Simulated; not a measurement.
CsCl-type NaI (model structure) was calculated with PBE (plane waves, PAW).

Settings: plane-wave cutoff 500 eV, 8×8×8 k mesh, gaussian smearing 0.02 eV, scalar-relativistic PAW data made under PBE.

Cell (relaxed at this level):

```cif
data_INa
_chemical_formula_sum 'Na1 I1'
_space_group_name_H-M_alt 'P 1'
_space_group_IT_number 1
_cell_length_a 4.06205
_cell_length_b 4.06205
_cell_length_c 4.06205
_cell_angle_alpha 90.000
_cell_angle_beta 90.000
_cell_angle_gamma 90.000
loop_
_space_group_symop_operation_xyz
  'x, y, z'
loop_
_atom_site_label
_atom_site_type_symbol
_atom_site_fract_x
_atom_site_fract_y
_atom_site_fract_z
_atom_site_occupancy
Na1 Na 0.00000 0.00000 0.00000 1
I1 I 0.50000 0.50000 0.50000 1
```

Question: Estimate the band gap that the calculation returns.

Answer: 
- band gap = 2.28 eV (on the SCF k mesh)

Note: the relaxation could raise the start's symmetry but not lower it, so the cell can be a saddle point.

Spin–orbit coupling is not included; with these elements it can move the gap by several tenths of an eV or more.

The computed numbers hold no vibrational or temperature effects.

A model structure was made by putting elements into a prototype or built by hand; it is no filed structure, need not be a known phase, and can be a saddle point held by its symmetry.

The program is an electronic-structure code.
